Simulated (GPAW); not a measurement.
# A series of runs on ZnS (P6_3mc, 8 atoms in the cell)

ZnS is modelled in the hexagonal space group P6₃mc (No. 186), Pearson symbol hP8. Conventional cell: a = 3.809 Å, b = 3.809 Å, c = 12.453 Å, α = 90.00°, β = 90.00°, γ = 120.00°. Zn1 on 2b sees 4 S at 2.333–2.339 Å (tetrahedral). Zn2 on 2a is coordinated by 4 S at 2.332 Å (tetrahedral). S1 on 2b sees 4 Zn at 2.332–2.339 Å (tetrahedral). S2 on 2a sees 4 Zn at 2.333 Å (tetrahedral). (Neighbours: up to the widest gap in distance over summed covalent radii, below 1.35, at either atom; cation-cation and far metal-metal contacts left out.)

Base run A: PBE, GPAW PAW datasets PBE (gpaw-data 1.0.1) (GPAW), self-consistent single point.

Its settings: mode = pw; ecut = 800 eV; xc = PBE; kpts = 5 5 2; mesh shift (steps) = 0.5 0.5 0.5; occupations.name = methfessel-paxton; occupations.width = 0.01 eV; occupations.order = 0; nbands = -8; convergence.forces = 0.001 eV/Å; convergence.bands = -6; symmetry.symmorphic = false; symmetry.tolerance = 0.0005; maxiter = 150.

The starting cell comes from a database of computed structures (which also holds hypothetical and non-ambient phases and stackings), without a prior relaxation at this level.

ΔF is the free energy per atom less that of run A. A dash stands where there is no value to compare (another energy zero or no entropy term, no result, no spin, no clean gap, or a mesh too coarse for one). 

Runs B and C use a 2 × 2 × 1 mesh (two k-points after symmetry), far too coarse for so small a cell. The band edges of ZnS lie at Γ. Of the runs with a gap listed, only D, F and H have Γ on their mesh; in the others, A included, the gap on the mesh is wider than the true PBE gap.

```csv
run,"kpts, kpts_shift",ΔF (meV/atom),pressure (GPa),largest force (eV/Å),gap on the mesh (eV),k-points
A,"5 5 2, 0.5 0.5 0.5",0.00,2.35,0.011,3.088,9
B,"2 2 1, 0 0 0",325.5,5.46,0.261,–,2
C,"2 2 1, 0.5 0.5 0.5",-80.4,1.67,0.078,–,2
D,"3 3 1, 0 0 0",59.2,2.98,0.069,2.162,3
E,"3 3 1, 0.5 0.5 0.5",-17.8,2.16,0.019,4.101,4
F,"4 4 1, 0 0 0",15.5,2.51,0.032,2.174,4
G,"4 4 1, 0.5 0.5 0.5",-4.5,2.32,0.010,3.867,6
H,"5 5 2, 0 0 0",3.9,2.40,0.019,2.178,10
I,"5 5 2, 0 0 0.5",3.8,2.41,0.018,2.521,5
```

Run F against A: The free energy goes up by 15.5 meV/atom, the pressure goes from 2.35 to 2.51 GPa, the largest force goes from 0.011 to 0.032 eV/Å and the gap on the mesh goes from 3.088 to 2.174 eV.

Run C against A: The free energy falls by 80.4 meV/atom, the pressure goes from 2.35 to 1.67 GPa and the largest force goes from 0.011 to 0.078 eV/Å.

Run D against A: The free energy rises by 59.2 meV/atom, the pressure goes from 2.35 to 2.98 GPa, the largest force goes from 0.011 to 0.069 eV/Å and the gap on the mesh goes from 3.088 to 2.162 eV.
